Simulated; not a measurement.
The parent structure is Re in the hcp (Mg type) structure (space group P6_3/mmc, No. 194; relaxed with 0.1 eV smearing).

```yaml
crystal:
  lattice:
    - [2.77642, 0.00000, 0.00000]
    - [-1.38821, 2.40445, 0.00000]
    - [0.00000, 0.00000, 4.48093]
  atoms:
    - { symbol: Re, position: [0.66667, 0.33333, 0.75000] }
    - { symbol: Re, position: [0.33333, 0.66667, 0.25000] }
```

Cartesian axes are those of the cell as printed.

Method: PBE, no spin-orbit coupling.

The change: uniaxial strain ε_xx = −1.50 %, all other strain components held at zero; the atoms relax in the strained cell.

Question: Predict the new stress and energy relative to the base.

Answer: The stress (xx, yy, zz, yz, xz, xy; compression positive) comes out as (9.6, 4.2, 3.4, 0.0, 0.0, 0.0) GPa; the energy grows by 6.6 meV/atom.

No phonon test of stability was made. All final runs are without spin polarisation.
